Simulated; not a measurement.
```xyz
4
Lattice="1.9998 1.1546 6.5587 -1.9998 1.1546 6.5587 0.0000 -2.3092 6.5587" Properties=species:S:1:pos:R:3 pbc="T T T"
In     0.0000     0.0000     9.8517
Ga     0.0000     0.0000     0.0007
P      0.0000     0.0000     2.3489
P      0.0000     0.0000    12.3936
```

Relaxed-ion tensors in this frame from PBEsol. Proper piezoelectric stress tensor e (C/m²):

```
 0.00   0.00   0.00   0.00   0.03  -0.09
-0.09   0.09   0.00   0.03   0.00   0.00
 0.05   0.05  -0.10   0.00   0.00   0.00
```

Stiffness C (GPa):

```
  131   45.3   40.1  -11.4    0.0    0.0
 45.3    131   40.1   11.4    0.0    0.0
 40.1   40.1    149    0.0    0.0    0.0
-11.4   11.4    0.0   35.5    0.0    0.0
  0.0    0.0    0.0    0.0   35.5  -11.4
  0.0    0.0    0.0    0.0  -11.4   42.8
```

The cell is a database entry relaxed within its symmetry; it need not be the phase found at ambient conditions. Spin-orbit coupling is not included.

**Question.** Obtain the piezoelectric strain tensor d.

**Answer.** d = e S with S = C⁻¹, in pC/N:

```
 0.0   0.0   0.0   0.0   0.2  -2.1
-1.0   1.0   0.0   0.2   0.0   0.0
 0.5   0.5  -0.9   0.0   0.0   0.0
```
Away from Γ the polar cell without biaxial strain shows no imaginary mode on a 2×2×2 mesh.
